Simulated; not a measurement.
Starting geometry of a relaxation of a model of amorphous Ta₁₈Si₇N₂₅, as a machine-learned potential (CHGNet) left it. It is a model cell: composition and starting density were chosen by hand, and all elements were melted together. Formal charges leave 43 electrons over.

```xyz
50
Lattice="8.4136 0.0000 0.0000 0.0000 8.4136 0.0000 0.0000 0.0000 8.4136" Properties=species:S:1:pos:R:3 pbc="T T T"
Ta     6.2600     6.8600     0.0237
Ta     4.4677     4.5201     5.5464
Ta     5.5982     7.2353     5.6527
Ta     7.1769     1.4611     8.2926
Ta     1.1782     1.1399     2.9830
Ta     1.8350     0.9745     7.2469
Ta     3.6062     5.6815     8.1233
Ta     8.2223     4.0254     1.2290
Ta     4.0662     1.4820     4.8150
Ta     4.2740     0.3681     1.4142
Ta     8.1107     0.4672     5.3997
Ta     6.1208     3.2074     3.4971
Ta     0.0719     5.9801     3.9204
Ta     1.8432     3.4870     4.7442
Ta     0.6939     5.1558     7.0444
Ta     2.6270     7.1531     5.8720
Ta     2.9514     4.2235     2.1432
Ta     5.5275     6.2032     2.7825
Si     7.5233     2.9019     6.0470
Si     4.3338     0.4112     7.1889
Si     6.0936     0.4947     3.4214
Si     2.7125     6.9584     3.1303
Si     3.1690     2.9686     8.1182
Si     5.2376     3.7841     1.0165
Si     0.7808     7.4897     0.7613
N      6.9774     8.2135     7.0723
N      2.5806     5.0104     6.1963
N      4.0840     6.4956     4.4033
N      0.5910     6.8699     5.7050
N      8.1880     6.0960     0.3386
N      6.5709     2.7130     1.4492
N      2.0226     7.1943     7.9567
N      3.1546     0.3860     3.1435
N      6.9024     7.4120     4.0986
N      1.1978     3.0451     2.5579
N      8.3460     4.2690     5.2552
N      0.5124     0.7988     0.6132
N      6.2017     8.3099     1.6016
N      1.9426     5.3451     3.5394
N      5.4038     5.6466     7.0324
N      0.9808     7.4282     2.4964
N      7.5472     1.5107     3.6134
N      5.7939     2.9183     5.5671
N      3.8280     3.3005     3.8742
N      3.8710     2.4531     1.2945
N      3.6792     6.4866     1.7008
N      7.8257     3.4527     7.6642
N      1.9329     4.3058     0.2810
N      1.6660     1.4184     5.1250
N      7.1645     4.9032     2.8333
```

Calculation: PBE, scalar-relativistic without spin-orbit coupling (plane waves to 420 eV, PAW). Sampling: one k-point at (1/4, 1/4, 1/4); Fermi-Dirac width 0.1 eV; no spin polarisation, though the count of electrons is odd. One k-point is coarse where levels lie close to the Fermi energy, as here: forces can move by some tenths of an eV/Å on a denser mesh. The cell may change its volume, not its shape.

Cut-offs for bonds: Ta-Ta 3.12 Å, Ta-Si 2.78 Å, Ta-N 2.80 Å, Si-Si 2.60 Å, Si-N 2.10 Å, N-N 1.70 Å. Two cations that share two anions don't count as bonded, nor two that share one unless they lie closer than Ta-Ta 3.04 Å, Ta-Si 2.71 Å, Si-Si 2.38 Å.

### Question
What does the relaxation do?

### Answer
The energy falls by 79 meV/atom in 36 steps, and the largest force component goes from 1.77 to 0.025 eV/Å. The calculation finished and met its thresholds. The volume changes by +2.2 %, to 608.8 Å³ (the energy change holds a step of up to some meV/atom where a fresh plane-wave basis is taken at the new cell). Stress components of up to 2.8 GPa stay. Mean coordination at one set of cut-offs (metal atoms count anions alone where O, N, F or Cl are present): Ta 5.00 to 4.94, Si 4.29 to 3.57, N 4.36 to 4.32.

### Question
How do the atoms move (Å, apart from the cell's own change and a common shift)?

### Answer

| atom | dx | dy | dz |
|---|---|---|---|
| Ta9 | -0.43 | -0.54 | -0.31 |
| N28 | -0.07 | 0.72 | -0.13 |
| Ta10 | 0.34 | 0.56 | -0.21 |
| N33 | -0.10 | 0.06 | -0.67 |
| N38 | -0.30 | -0.48 | 0.28 |
| N43 | 0.26 | 0.44 | -0.14 |
| N39 | 0.14 | 0.26 | 0.36 |
| N31 | -0.27 | -0.31 | -0.10 |
| Si20 | 0.13 | 0.36 | -0.09 |
| N29 | -0.25 | -0.23 | 0.17 |
| Ta18 | -0.06 | -0.30 | 0.21 |
| Si23 | -0.32 | 0.20 | -0.04 |
| N46 | 0.02 | -0.34 | 0.11 |
| Ta16 | -0.24 | -0.20 | -0.17 |
| N45 | -0.18 | 0.28 | -0.10 |
| N44 | 0.08 | -0.31 | 0.12 |
| Ta12 | -0.25 | -0.22 | -0.06 |
| Ta17 | 0.13 | 0.03 | 0.28 |
| Ta11 | 0.15 | -0.25 | 0.06 |
| N36 | 0.24 | -0.12 | 0.13 |
| Si21 | 0.18 | -0.20 | -0.10 |
| N50 | 0.02 | -0.25 | 0.13 |
| N47 | -0.05 | 0.18 | 0.21 |
| Ta4 | 0.21 | 0.03 | -0.17 |
| N48 | -0.06 | 0.19 | 0.18 |
| Si22 | 0.03 | 0.14 | -0.23 |
| Ta8 | 0.18 | 0.05 | 0.18 |
| Si24 | -0.05 | -0.05 | -0.22 |
| N35 | 0.06 | 0.08 | 0.19 |
| N42 | 0.05 | -0.20 | 0.06 |
| Si19 | -0.01 | 0.16 | 0.14 |
| Ta1 | 0.03 | 0.20 | 0.00 |
| N27 | 0.07 | -0.09 | 0.16 |
| N40 | -0.02 | 0.19 | -0.02 |
| Ta2 | 0.10 | 0.07 | -0.14 |
| N49 | -0.14 | 0.12 | -0.02 |
| Ta14 | 0.16 | 0.00 | 0.08 |
| N34 | -0.02 | -0.17 | 0.04 |
| Ta15 | -0.01 | -0.06 | 0.15 |
| Ta6 | 0.07 | -0.04 | -0.11 |
| N37 | 0.11 | -0.04 | -0.07 |
| N41 | 0.04 | -0.10 | -0.07 |
| Ta7 | 0.04 | 0.12 | 0.01 |
| N26 | -0.01 | 0.03 | -0.11 |
| N30 | -0.10 | 0.05 | 0.02 |
| N32 | 0.09 | 0.05 | -0.04 |
| Si25 | 0.06 | -0.05 | -0.04 |
| Ta3 | -0.06 | 0.04 | 0.02 |
| Ta13 | 0.00 | -0.05 | 0.05 |
| Ta5 | -0.03 | -0.01 | 0.03 |
